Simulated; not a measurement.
The reference is AlP in the zinc blende structure (space group F-43m, No. 216; a = 5.4703 Å). Axes: x, y, z lie along the cube axes.

Modification: uniaxial stress, 5 GPa compression along z; all other stress components relax to zero.

Levels (PAW, earlier PAW set): PBEsol (420 eV, scalar-relativistic without spin-orbit coupling); r2SCAN (500 eV, scalar-relativistic without spin-orbit coupling); HSE06 (420 eV, without spin-orbit coupling); PBEsol+SOC (420 eV, noncollinear with spin-orbit coupling); HSE06+SOC (420 eV, with spin-orbit coupling).

One geometry, relaxed with PBEsol, under each level:

The valence-band top lists the three highest levels at Γ (Kramers pairs under SOC), from the VBM.

```json
[
 {"level": "PBEsol", "band gap": "0.79 eV", "lowest conduction level above the VBM at special points": "M 0.79 eV; S₀ 1.29 eV; S 1.29 eV; X 1.33 eV", "valence-band top at Γ": "0.00, -0.43, -0.43 eV", "electron mass": "0.85 mₑ along k, 0.28 mₑ across (at M)", "hole mass": "0.20 mₑ along z, 0.50 mₑ across (at Γ)", "pressure": "16.7 kbar"},
 {"level": "r2SCAN", "band gap": "1.22 eV", "lowest conduction level above the VBM at special points": "M 1.22 eV; S₀ 1.73 eV; S 1.73 eV; X 1.80 eV", "valence-band top at Γ": "–", "electron mass": "0.85 mₑ along k, 0.29 mₑ across (at M)", "hole mass": "0.23 mₑ along z, 0.49 mₑ across (at Γ)", "pressure": "22.0 kbar"},
 {"level": "HSE06", "band gap": "[?]", "lowest conduction level above the VBM at special points": "[?]", "valence-band top at Γ": "–", "electron mass": "–", "hole mass": "–", "pressure": "–"},
 {"level": "PBEsol+SOC", "band gap": "0.79 eV", "lowest conduction level above the VBM at special points": "M 0.79 eV; S₀ 1.29 eV; S 1.29 eV; X 1.33 eV", "valence-band top at Γ": "0.00, -0.41, -0.45 eV", "electron mass": "0.85 mₑ along k, 0.28 mₑ across (at M)", "hole mass": "0.20 mₑ along z, 0.49 mₑ across (at Γ)", "pressure": "16.7 kbar"},
 {"level": "HSE06+SOC", "band gap": "[?]", "lowest conduction level above the VBM at special points": "[?]", "valence-band top at Γ": "[?]", "electron mass": "–", "hole mass": "–", "pressure": "–"}
]
```

Problem. Give the withheld HSE06 and HSE06+SOC results.

Solution. 
- HSE06, band gap: 1.58 eV
- HSE06, lowest conduction level above the VBM at special points: M 1.58 eV; S₀ 2.11 eV; S 2.11 eV
- HSE06+SOC, band gap: 1.57 eV
- HSE06+SOC, lowest conduction level above the VBM at special points: M 1.57 eV; S₀ 2.10 eV; S 2.10 eV
- HSE06+SOC, valence-band top at Γ: 0.00, -0.44, -0.48 eV

Single points use the geometry relaxed with PBEsol. Their cutoffs differ, which shifts pressures a little. HSE06 gaps are upper bounds (no full band path). Differences between runs with and without spin-orbit coupling are approximate. Load acts through the strain it causes; cell and atoms are relaxed under it. Masses are band curvatures over ±0.01 Å⁻¹ around the edge. Along k means along the line from Γ to the band edge. Beyond what the load breaks, stability against distortions was not tested. Labels are those of the standard path for the cell's own space group.
